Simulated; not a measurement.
Start from C in the diamond structure (space group Fd-3m, No. 227; a = 3.572 Å). Axes: x, y, z lie along the cube axes.

Levels (PAW, earlier PAW set): PBE (420 eV, scalar-relativistic without spin-orbit coupling); HSE06 (420 eV, scalar-relativistic without spin-orbit coupling).

Its gap is 4.13 eV with PBE and 5.28 eV with HSE06.

Perturbation: uniaxial strain ε_xx = −2.24 %, all other strain components held at zero, atoms relaxed at fixed cell.

With PBE the gap becomes 3.59 eV.

If the HSE06 correction stayed the same, what would the HSE06 gap be, and what does the HSE06 run give?

A rigid correction of +1.15 eV gives 4.74 eV. The HSE06 run gives 4.72 eV, so the two effects roughly add.

Single points use the geometry relaxed with PBE. HSE06 was sampled on its mesh, a few special points and the semilocal edge points, so its gap is an upper bound. Stability against distortions was not tested.
